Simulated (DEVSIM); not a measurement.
System: Pd/ZrO2/SiO2/n-Si capacitor, at 300 K.

Layer 1 from the left is ZrO2, thickness (nm) 3.00. Layer 2 from the left is SiO2, thickness (nm) 0.540. Layer 3 from the left is Si, thickness (nm) 12000, Nd (cm⁻³) 2.3e15.

Metal gate on the left, work function 5.2 eV. Fixed charge at the semiconductor interface 0 cm⁻² (in units of +e); no interface traps.

This is a model device: material constants are rounded textbook-type values typed into the input, and sizes, dopings and lifetimes were drawn at random. Values at 300 K.

ZrO2: gap (eV) 5.7, affinity (eV) 2.6, permittivity 25. SiO2: gap (eV) 9, affinity (eV) 0.9, permittivity 3.9. Si: gap (eV) 1.124, affinity (eV) 4.05, permittivity 11.7, Nc (cm⁻³) 2.86e19, Nv (cm⁻³) 3.1e19.

Model (solved in DEVSIM): 1D Poisson equation in equilibrium, Boltzmann statistics, complete ionisation; no quantum confinement or tunnelling. Metal contacts follow the ideal Schottky-Mott rule: no Fermi-level pinning, no interface dipoles.

Problem. What does the simulation give for the minimum of the low-frequency capacitance, the flat-band voltage?

Solution. minimum of the low-frequency capacitance 0.0201 μF/cm²; flat-band voltage 0.91 V.
